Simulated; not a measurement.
Input:

```
CELL_PARAMETERS angstrom
      3.12367     0.00000     0.00000
     -1.56184     2.70518     0.00000
      0.00000     0.00000     5.00280
ATOMIC_POSITIONS crystal
  Al 0.33333 0.66667 0.99650
  Al 0.66667 0.33333 0.49650
  N  0.33333 0.66667 0.37830
  N  0.66667 0.33333 0.87830
```

A single point on AlN with a change (pressure −2 GPa), its geometry relaxed with PBEsol.

Level of theory: PBEsol, with spin-orbit coupling. Settings: 12×12×7 k-points, 0.05 eV Fermi–Dirac smearing.

Problem. Predict the valence-band top at Γ (three highest Kramers pairs, from the VBM).

Solution. 0.00, -0.21, -0.22 eV.

Single points use the geometry relaxed with PBEsol. The levels and masses belong to the bands next to the band gap. Load acts through the strain it causes; cell and atoms are relaxed under it. Whether these cells are dynamically stable was not tested. The cell was made from AlN in the wurtzite structure (space group P6_3mc, No. 186) by this change: pressure −2 GPa.
